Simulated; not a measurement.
Start of a relaxation of Mo (body-centred cubic start, 16-atom cell):

```yaml
crystal:
  lattice:
    - [1.58381, -4.75143, -4.75143]
    - [4.75143, 1.58381, 4.75143]
    - [-4.75143, -4.75143, 1.58381]
  atoms:
    - { symbol: Mo, position: [0.87500, 0.25000, 0.87500] }
    - { symbol: Mo, position: [0.93750, 0.12500, 0.43750] }
    - { symbol: Mo, position: [0.43750, 0.12500, 0.93750] }
    - { symbol: Mo, position: [0.50000, 0.00000, 0.50000] }
    - { symbol: Mo, position: [0.75000, 0.50000, 0.75000] }
    - { symbol: Mo, position: [0.81250, 0.37500, 0.31250] }
    - { symbol: Mo, position: [0.31250, 0.37500, 0.81250] }
    - { symbol: Mo, position: [0.37500, 0.25000, 0.37500] }
    - { symbol: Mo, position: [0.62500, 0.75000, 0.62500] }
    - { symbol: Mo, position: [0.68750, 0.62500, 0.18750] }
    - { symbol: Mo, position: [0.00000, 0.00000, 0.00000] }
    - { symbol: Mo, position: [0.18750, 0.62500, 0.68750] }
    - { symbol: Mo, position: [0.25000, 0.50000, 0.25000] }
    - { symbol: Mo, position: [0.56250, 0.87500, 0.06250] }
    - { symbol: Mo, position: [0.06250, 0.87500, 0.56250] }
    - { symbol: Mo, position: [0.12500, 0.75000, 0.12500] }
```

Level of theory: r2SCAN (plane waves to 500 eV, PAW). Scalar-relativistic, without spin–orbit coupling; the runs are not spin-polarised. Its k-point mesh 5×6×5, Fermi–Dirac width 0.05 eV.

Held fixed: nothing of the cell; free forces relaxed under 0.03 eV/Å.

### Question
What does it relax into, and how much energy is released?

### Answer
It stays body-centred cubic in essence and contracts slightly; the energy falls by 0.054 eV per 16-atom cell. The end cell's symmetry reads C2/m only because the k-point mesh on this skewed cell lacks the cubic symmetry and strains it slightly. This is a numerical artefact, not a phase change of Mo.

```yaml
crystal:
  lattice:
    - [1.57331, -4.73398, -4.73023]
    - [4.72251, 1.58657, 4.72251]
    - [-4.73023, -4.73398, 1.57331]
  atoms:
    - { symbol: Mo, position: [0.87500, 0.25000, 0.87500] }
    - { symbol: Mo, position: [0.93750, 0.12500, 0.43750] }
    - { symbol: Mo, position: [0.43750, 0.12500, 0.93750] }
    - { symbol: Mo, position: [0.50000, 0.00000, 0.50000] }
    - { symbol: Mo, position: [0.75000, 0.50000, 0.75000] }
    - { symbol: Mo, position: [0.81250, 0.37500, 0.31250] }
    - { symbol: Mo, position: [0.31250, 0.37500, 0.81250] }
    - { symbol: Mo, position: [0.37500, 0.25000, 0.37500] }
    - { symbol: Mo, position: [0.62500, 0.75000, 0.62500] }
    - { symbol: Mo, position: [0.68750, 0.62500, 0.18750] }
    - { symbol: Mo, position: [0.00000, 0.00000, 0.00000] }
    - { symbol: Mo, position: [0.18750, 0.62500, 0.68750] }
    - { symbol: Mo, position: [0.25000, 0.50000, 0.25000] }
    - { symbol: Mo, position: [0.56250, 0.87500, 0.06250] }
    - { symbol: Mo, position: [0.06250, 0.87500, 0.56250] }
    - { symbol: Mo, position: [0.12500, 0.75000, 0.12500] }
```
